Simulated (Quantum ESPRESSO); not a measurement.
## Worked example: self-consistent single point of CsK3 (Pm-3m, 4 atoms in the cell) in Quantum ESPRESSO

Method: PBEsol, GBRV 1.5 ultrasoft (PBESOL) pseudopotentials (plane waves; Quantum ESPRESSO).

The input file:

```fortran
&CONTROL
  calculation = 'scf',
  prefix = 'scf',
  outdir = './tmp/',
  pseudo_dir = './',
  tprnfor = .true.,
  tstress = .true.,
/
&SYSTEM
  ibrav = 1,
  celldm(1) = 13.292881581,
  nat = 4,
  ntyp = 2,
  ecutwfc = 40,
  ecutrho = 200,
  occupations = 'smearing',
  smearing = 'fermi-dirac',
  degauss = 0.0073499,
/
&ELECTRONS
  conv_thr = 1.0d-9,
/
ATOMIC_SPECIES
K     39.0983  k_pbesol_v1.4.uspp.F.UPF
Cs   132.9055  cs_pbesol_v1.uspp.F.UPF
ATOMIC_POSITIONS {crystal}
K     0.000000000    0.500000000    0.500000000
K     0.500000000    0.000000000    0.500000000
K     0.500000000    0.500000000    0.000000000
Cs    0.000000000    0.000000000    0.000000000
K_POINTS {automatic}
5 5 5  0 0 0
```

Log, with long lists cut:

```
     G-vector sticks info
     --------------------
     sticks:   dense  smooth     PW     G-vecs:    dense   smooth      PW
     Sum        2801    2241    621               112211    80389   11753

     bravais-lattice index     =            1
     lattice parameter (alat)  =      13.2929  a.u.
     unit-cell volume          =    2348.8615 (a.u.)^3
     number of atoms/cell      =            4
     number of atomic types    =            2
     number of electrons       =        36.00
     number of Kohn-Sham states=           22
     kinetic-energy cutoff     =      40.0000  Ry
     charge density cutoff     =     200.0000  Ry
     scf convergence threshold =      1.0E-09
     mixing beta               =       0.7000
     number of iterations used =            8  plain     mixing
     Exchange-correlation= SLA  PW   PSX  PSC
                           (   1   4  10   8   0   0   0)

     crystal axes: (cart. coord. in units of alat)
               a(1) = (   1.000000   0.000000   0.000000 )
               a(2) = (   0.000000   1.000000   0.000000 )
               a(3) = (   0.000000   0.000000   1.000000 )

     reciprocal axes: (cart. coord. in units 2 pi/alat)
               b(1) = (  1.000000  0.000000  0.000000 )
               b(2) = (  0.000000  1.000000  0.000000 )
               b(3) = (  0.000000  0.000000  1.000000 )

     ./k_pbesol_v1.4.uspp.F.UPF
     Pseudo is Ultrasoft + core correction, Zval =  9.0
     Using radial grid of  841 points,  6 beta functions with:
     Q(r) pseudized with  6 coefficients,  rinner =    1.500   1.500   1.500
                                                       1.500   1.500

     ./cs_pbesol_v1.uspp.F.UPF
     Pseudo is Ultrasoft + core correction, Zval =  9.0
     Using radial grid of  905 points,  6 beta functions with:
     Q(r) pseudized with  6 coefficients,  rinner =    1.500   1.500   1.500
                                                       1.500   1.500

     atomic species   valence    mass     pseudopotential
     K                 9.00    39.09830     K ( 1.00)
     Cs                9.00   132.90550     Cs( 1.00)

     48 Sym. Ops., with inversion, found

   Cartesian axes

     site n.     atom                  positions (alat units)
         1        K      tau(   1) = (   0.0000000   0.5000000   0.5000000  )
         2        K      tau(   2) = (   0.5000000   0.0000000   0.5000000  )
         3        K      tau(   3) = (   0.5000000   0.5000000   0.0000000  )
         4        Cs     tau(   4) = (   0.0000000   0.0000000   0.0000000  )

     number of k points=    10  Fermi-Dirac smearing, width (Ry)=  0.0073
                       cart. coord. in units 2pi/alat
        k(    1) = (   0.0000000   0.0000000   0.0000000), wk =   0.0160000
        k(    2) = (   0.0000000   0.0000000   0.2000000), wk =   0.0960000
        k(    3) = (   0.0000000   0.0000000   0.4000000), wk =   0.0960000
   [... 7 lines left out ...]

     Dense  grid:   112211 G-vectors     FFT dimensions: (  60,  60,  60)

     Smooth grid:    80389 G-vectors     FFT dimensions: (  54,  54,  54)

     Initial potential from superposition of free atoms

     starting charge      34.4513, renormalised to      36.0000

     Self-consistent Calculation

     iteration #  1     ecut=    40.00 Ry     beta= 0.70
     Davidson diagonalization with overlap
     ethr =  1.00E-02,  avg # of iterations =  4.0

     total energy              =    -233.54776591 Ry
     estimated scf accuracy    <       0.39679769 Ry

     iteration #  2     ecut=    40.00 Ry     beta= 0.70
     Davidson diagonalization with overlap
     ethr =  1.10E-03,  avg # of iterations =  3.2

     total energy              =    -233.62839982 Ry
     estimated scf accuracy    <       0.00589920 Ry

     iteration #  3     ecut=    40.00 Ry     beta= 0.70
     Davidson diagonalization with overlap
     c_bands:  1 eigenvalues not converged
     ethr =  1.64E-05,  avg # of iterations = 13.4

     total energy              =    -233.64940520 Ry
     estimated scf accuracy    <       0.00835190 Ry

   [... 15 blocks of this kind left out ...]

     iteration # 19     ecut=    40.00 Ry     beta= 0.70
     Davidson diagonalization with overlap
     ethr =  3.29E-11,  avg # of iterations =  1.0

     total energy              =    -233.65174091 Ry
     estimated scf accuracy    <          2.7E-09 Ry

     iteration # 20     ecut=    40.00 Ry     beta= 0.70
     Davidson diagonalization with overlap
     ethr =  7.39E-12,  avg # of iterations =  6.7

     End of self-consistent calculation

          k = 0.0000 0.0000 0.0000 ( 10059 PWs)   bands (ev):

   -30.3776 -30.3760 -30.3760 -21.9654 -13.9216 -13.9216 -13.9216 -13.9115
   -13.9115 -13.9115 -13.8912 -13.8912 -13.8912  -8.7519  -8.7519  -8.7519
    -0.2278   2.2455   2.2455   3.0598   3.0600   3.0600

          k = 0.0000 0.0000 0.2000 ( 10039 PWs)   bands (ev):

   -30.3775 -30.3761 -30.3760 -21.9654 -13.9203 -13.9203 -13.9197 -13.9119
   -13.9119 -13.9118 -13.8929 -13.8918 -13.8918  -8.7540  -8.7519  -8.7519
    -0.0803   1.7873   2.3568   2.7499   3.0326   3.0329

   [... 8 blocks of this kind left out ...]

     the Fermi energy is     1.7165 ev

!    total energy              =    -233.65174091 Ry
     estimated scf accuracy    <          2.1E-10 Ry
     smearing contrib. (-TS)   =      -0.00827190 Ry
     internal energy E=F+TS    =    -233.64346900 Ry

     The total energy is F=E-TS. E is the sum of the following terms:
     one-electron contribution =    -134.99060588 Ry
     hartree contribution      =      69.52458744 Ry
     xc contribution           =     -56.42626228 Ry
     ewald contribution        =    -111.75118828 Ry

     convergence has been achieved in  20 iterations

     Forces acting on atoms (cartesian axes, Ry/au):

     atom    1 type  1   force =     0.00000000    0.00000000    0.00000000
   [... zero for the other atoms too ...]

     Total force =     0.000000     Total SCF correction =     0.000000

          total   stress  (Ry/bohr**3)                   (kbar)     P=       -5.63
  -0.00003825   0.00000000   0.00000000           -5.63        0.00        0.00
   0.00000000  -0.00003825   0.00000000            0.00       -5.63        0.00
   0.00000000   0.00000000  -0.00003825            0.00        0.00       -5.63

   JOB DONE.
```

The run converged in 20 iterations.

The starting cell comes from a database of computed structures (which also holds hypothetical and non-ambient phases and stackings), without a prior relaxation at this level.

Cost on one core of a shared machine: roughly 2 min.
